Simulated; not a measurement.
Defect: interstitial H in RbCl (Fm-3m), charge state +1. Calculation: PBE, PAW (plane waves to 420 eV).

64-site cell at the relaxed PBE lattice, the Γ point alone, smearing 0.01 eV, spin-restricted, no finite-size correction. No zero-point or tunnelling terms. The charge state is imposed; whether it is stable for some Fermi level was not computed. Sites that were not tried may lie lower.

Barriers: single points on a 2×2×2 k-point mesh shifted by half a step at the bands' geometries.

The step: a concerted move, in which H travels most. Atoms about the jump, Cartesian Å from the middle of the jump, before and after:

```
atom     x0     y0     z0     x1     y1     z1
----  -----  -----  -----  -----  -----  -----
H1    -0.83   0.00   0.83   0.83   0.00  -0.83
Cl2    0.28   1.12   0.83   0.83   1.12   0.28
Cl3   -1.95  -1.12   0.83  -2.47  -1.73   0.90
Cl4    0.90  -1.73  -2.47   0.83  -1.12  -1.95
Rb5    1.23  -2.07   0.83   0.83  -2.07   1.23
```

Q: Where do these atoms stand at the saddle point, and how high is it?

A: 
| atom | x | y | z |
|---|---|---|---|
| H1 | -0.15 | 0.26 | -0.15 |
| Cl2 | 0.50 | 1.20 | 0.50 |
| Cl3 | -2.22 | -1.48 | 0.80 |
| Cl4 | 0.80 | -1.48 | -2.22 |
| Rb5 | 1.05 | -2.12 | 1.05 |
It lies 0.39 eV above the start and 0.39 eV above the end. The saddle point's order was not checked, and it lies on a symmetry element of the cell, where a band can be held.
